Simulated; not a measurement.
Unnamed-code run on RbBH4 (P1, 6 atoms in the cell): self-consistent single point.

Method: PBE0, default PAW files made with PBE (plane waves; the unnamed code).

```xyz
6
Lattice="0.0000 3.4532 3.4532 3.4532 0.0000 3.4532 3.4532 3.4532 0.0000" Properties=species:S:1:pos:R:3 pbc="T T T"
Rb     0.0035    -0.0569    -0.0315
B      3.5267     3.4725     3.5653
H      4.1725     4.1535     4.0976
H      4.1072     2.7229     2.7249
H      2.6145     2.7129     4.2168
H      2.8418     4.2613     2.6931
```

Reference input (self-consistent single point, DFT, PBE0, plane waves, default PAW files made with PBE): basis.ecutwfc = 420 eV; kpoints.mp_grid.grid = 5 5 5; hamiltonian.xc = pbe0; hamiltonian.pseudopotentials = {kind: paw} (the program's default PAW files); scf.occupations.method = fixed. This run's input differs from it in these lines:

Unnamed-code input:
```diff
@@ -13,3 +13,3 @@
 basis:
-  ecutwfc: 420.0 eV
+  ecutwfc: 485.0 eV
 kpoints:
```

The program printed (abridged):

```
   [... inner SCF lines left out ...]
SCF 1 stopped early in 2 iterations: F = -3488.487939 eV  dr2 = 1.79e-4
Functional: x = 0.75 pbe(κ = 0.804, μ = 0.2195149727645171) + 0.25 exact, c = pbe(β = 0.06672455060314922)
Exchange kernel: α = 0.2500, full range, Wigner–Seitz truncation, v(0) = 16405.6082 eV·Å³, q-mesh 5×5×5, nearest image of the exchange supercell L = 24.42 Å, …
SCF 2 stopped early in 6 iterations: F = -3491.193154 eV  dr2 = 4.46e-7
hybrid outer 1: dexx = +3.097e-3 eV, tail = 2.93e-6 eV
Exchange kernel: α = 0.2500, full range, Wigner–Seitz truncation, v(0) = 16405.6082 eV·Å³, q-mesh 5×5×5, nearest image of the exchange supercell L = 24.42 Å, …
SCF 3 converged in 4 iterations: F = -3491.193191 eV  dr2 = 7.11e-10
hybrid outer 2: dexx = +1.414e-7 eV, tail = 2.26e-9 eV, Δε = 2.79e-4 eV (about 7.52e-6 eV left of the loop's levels), ΔF = 1.75e-3 eV/Å (tail 2.18e-4)
solve of the band table under the exchange operator …
hybrid SCF converged: 2 outer / 10 inner (+2 warm-up), last move |dexx| = 1.41e-7 eV, tail = 2.26e-9 eV
Stability not checked (fock_operator)
Free energy (F): -3491.193191 eV
Frozen-core exchange: fock
Internal energy: -3491.193191 eV  (E = F + TS)
E sigma→0 (E₀):  -3491.193191 eV
Fermi energy:    -1.437265 eV
--- Forces (eV/Å), atoms counted from 1 ---
   [... lines left out ...]
  atom   6  H      0.53865854    -1.00839363     1.23267821
--- Stress (GPa, compression-positive) ---
        0.323159       1.750609       3.464917
        1.750605      -0.020166       4.674539
        3.464920       4.674545      -0.896392
  P = ⅓ Tr σ = -0.1978 GPa (-1.978 kbar)
  The stress holds the Pulay correction. Without it, at fixed plane waves, as pw.x and ABINIT print it: P = -0.2219 GPa
```

The run converged, with 12 iterations in all over 3 SCF loops. Against the reference run the free energy goes down by 1.1 meV/atom, the pressure moves little (-0.19 to -0.20 GPa), the largest force moves little (6.461 to 6.457 eV/Å) and the gap on the mesh stays at 7.170 eV.

The starting cell comes from a database of computed structures (which also holds hypothetical and non-ambient phases and stackings), without a prior relaxation at this level. Its atoms were displaced at random from the sites of space group no. 216. Forces in this geometry exceed 1 eV/Å. The unnamed code's pressure includes its estimate of the finite-basis (Pulay) stress.

Cost on one core of a shared machine: roughly 6 min.
